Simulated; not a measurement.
The parent structure is CsSnI$_{3}$ in the cubic perovskite structure (space group Pm-3m, No. 221).

```yaml
crystal:
  lattice:
    - [6.13043, 0.00000, 0.00000]
    - [0.00000, 6.13043, 0.00000]
    - [0.00000, 0.00000, 6.13043]
  atoms:
    - { symbol: Cs, position: [0.00000, 0.00000, 0.00000] }
    - { symbol: Sn, position: [0.50000, 0.50000, 0.50000] }
    - { symbol: I, position: [0.00000, 0.50000, 0.50000] }
    - { symbol: I, position: [0.50000, 0.50000, 0.00000] }
    - { symbol: I, position: [0.50000, 0.00000, 0.50000] }
```

Levels (PAW): PBEsol (420 eV, spin-orbit coupling left out); r2SCAN (500 eV, spin-orbit coupling left out); HSE06 (420 eV, scalar-relativistic without spin-orbit coupling).

One geometry, relaxed with PBEsol, under each level:

| level | band gap | lowest conduction level above the VBM at special points | pressure |
|---|---|---|---|
| PBEsol | 0.10 eV | R 0.10 eV; M 0.59 eV; X 0.92 eV; Γ 1.88 eV | 0.0 kbar |
| r2SCAN | 0.24 eV | R 0.24 eV; M 0.69 eV; X 1.00 eV; Γ 2.30 eV | 8.4 kbar |
| HSE06 | … | … | – |

Problem. Give the withheld HSE06 results.

Solution. 
- HSE06, band gap: 0.45 eV
- HSE06, lowest conduction level above the VBM at special points: R 0.45 eV; M 0.94 eV; X 1.29 eV; Γ 2.45 eV

Single points use the geometry relaxed with PBEsol. Their cutoffs differ, which shifts pressures a little. HSE06 was sampled on its mesh, a few special points and the semilocal edge points, so its gap is an upper bound. With I present, leaving out spin-orbit coupling can change the band edges. No phonon test of stability was made. Many cubic perovskites are stable only at high temperature; tilts and polar distortions were not tested. A zero or small gap of CsSnI3 can be the functional's error rather than a property of the material.
